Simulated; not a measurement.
Step by step: formation energy of NiTe (P4/mmm) from the elements

Subject: the formation energy of NiTe (P4/mmm) from the elements. Reaction: Te (P3₁21) + Ni (fcc) → NiTe (P4/mmm). Negative: the products are lower in energy. The value is per atom of the solid.

NiTe (P4/mmm), 2 atoms in the cell; this is a structure built by hand that this text hasn't matched to a measured one; metallic (partly filled levels) with PBE; spin state with PBE: no moments. Conventional cell: a = b = 3.320 Å, c = 3.146 Å, α = β = γ = 90.00°.

Ni (fcc, Fm-3m), 1 atom in the cell; spin state with PBE: net moment 0.6 μB a cell.

The program with PAW potentials; structures come from PBE+D3(BJ) relaxations, nuclei static, no net charge. The program runs with its default PAW set. Other levels take these structures. The lattices are those relaxed with PBE+D3(BJ), so at other levels the solids can be strained, which adds to the spread. The runs are scalar-relativistic, without spin-orbit coupling. The d electrons get no Hubbard U. Spin states are those reached from the starting moments, not proven ground states.

Total energies of the cells in eV, at zero smearing width. They compare only within one column; the weights balance every element.

```tsv
cell	atoms	weight	PBE+D3(BJ)	RPBE
NiTe (P4/mmm)	2	+3	-12820.18618	-12832.92703
Te (P3₁21)	3	−1	-20941.18671	-20966.31720
Ni (fcc)	1	−3	-5840.19243	-5844.71224
```

PBE+D3(BJ): 3 × (-12820.18618) − (-20941.18671) − 3 × (-5840.19243) = 1.205 eV; dividing by 6 atoms gives 0.20 eV/atom.

RPBE: 3 × (-12832.92703) − (-20966.31720) − 3 × (-5844.71224) = 1.673 eV; dividing by 6 atoms gives 0.28 eV/atom.

What follows from the PBE+D3(BJ) value: A formula unit of NiTe has 2 atoms, so it forms with 0.2009 × 2 = 0.402 eV, or 38.8 kJ/mol at 96.485 kJ/mol per eV.
